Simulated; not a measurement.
Starting structure for NH2 on the 1x1 (110) surface of bcc Mo, one in a 2x2 cell, started at the site 'hollow Mo-Mo-Mo'.

```yaml
crystal:
  lattice:
    - [5.47470, 0.00000, 0.00000]
    - [-1.82490, 5.16159, 0.00000]
    - [0.00000, 0.00000, 26.00000]
  atoms:
    - { symbol: Mo, position: [0.25000, 0.25000, 0.37429] }
    - { symbol: Mo, position: [0.25000, 0.75000, 0.37429] }
    - { symbol: Mo, position: [0.75000, 0.25000, 0.37429] }
    - { symbol: Mo, position: [0.75000, 0.75000, 0.37429] }
    - { symbol: Mo, position: [0.00000, 0.00000, 0.45665] }
    - { symbol: Mo, position: [0.00000, 0.50000, 0.45665] }
    - { symbol: Mo, position: [0.50000, 0.00000, 0.45665] }
    - { symbol: Mo, position: [0.50000, 0.50000, 0.45665] }
    - { symbol: Mo, position: [0.25000, 0.25000, 0.54335] }
    - { symbol: Mo, position: [0.25000, 0.75000, 0.54335] }
    - { symbol: Mo, position: [0.75000, 0.25000, 0.54335] }
    - { symbol: Mo, position: [0.75000, 0.75000, 0.54335] }
    - { symbol: Mo, position: [0.00000, 0.00000, 0.62571] }
    - { symbol: Mo, position: [0.00000, 0.50000, 0.62571] }
    - { symbol: Mo, position: [0.50000, 0.00000, 0.62571] }
    - { symbol: Mo, position: [0.50000, 0.50000, 0.62571] }
    - { symbol: N, position: [0.18750, 0.31250, 0.68571] }
    - { symbol: H, position: [0.33728, 0.31250, 0.70802] }
    - { symbol: H, position: [0.03772, 0.31250, 0.70802] }
```

All values below come from PBE (plane waves to 420 eV, PAW).

Model: 19-atom slab, 6.5 Å thick at the start under the adsorbate (thin: gaps and levels are the slab's own), 6x6x1 mesh, Fermi-Dirac 0.1 eV, dipole correction, 8 atoms held, the rest relaxed; no symmetry held; no spin, no spin-orbit, no U, no dispersion correction. Held atoms (counted from 1): 1, 2, 3, 4, 5, 6, 7, 8.

Q: Which atoms move most when this structure relaxes, how far, and what energy is gained?

A: the energy falls by 0.56 eV. At the end it is bonded to 2 Mo. In PBE it is, or lies within 0.03 eV of, the lowest of the starts that converged. Moves over a fifth of the largest (Å, atoms counted from 1):

| atom | Δx | Δy | Δz |
|---|---|---|---|
| H19 | -0.88 | -0.55 | 0.25 |
| N17 | -0.91 | -0.32 | 0.23 |
| H18 | -0.94 | -0.09 | 0.25 |

Path of the relaxation:

```csv
step,E − E_final (eV),largest force component (eV/Å)
1,0.556,1.534
3,0.276,0.597
4,0.246,0.345
6,0.126,0.826
7,0.061,0.494
9,0.007,0.282
11,0.002,0.089
13,0.000,0.011
```
